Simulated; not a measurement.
We consider spinel CdAl₂O₄, described by HSE06 (plane waves, PAW).

Run with plane-wave cutoff 460 eV, 6×6×6 k mesh, Fermi–Dirac smearing 0.01 eV, scalar-relativistic PAW data made under PBE.

Cell (measured lattice):

Al₂CdO₄ has the cubic space group Fd-3m, origin choice 1 (No. 227), the spinel structure, Pearson symbol cF56. Conventional cell: a = 8.3550 Å, b = 8.3550 Å, c = 8.3550 Å, α = 90.00°, β = 90.00°, γ = 90.00°. Al on 16c has 6 O at 1.937 Å (octahedral). Cd on 8b sees 4 O at 2.096 Å (tetrahedral). O on 32e is surrounded by 3 Al at 1.937 Å and 1 Cd at 2.096 Å (tetrahedral). (Neighbours: up to the widest gap in distance over summed covalent radii, below 1.35, at either atom; cation-cation and far metal-metal contacts left out.)
(The calculation used a cell of 14 atoms; values per cell refer to that cell.)

Estimate the band gap that the calculation returns.


- band gap = 4.54 eV

Note: cell and atoms aren't relaxed at this level (largest force component 0.06 eV/Å, pressure 0.8 GPa).

Spin–orbit coupling is not included.

Static lattice: no zero-point or thermal effects.

It cost around 15 core-minutes (rough) of CPU time.
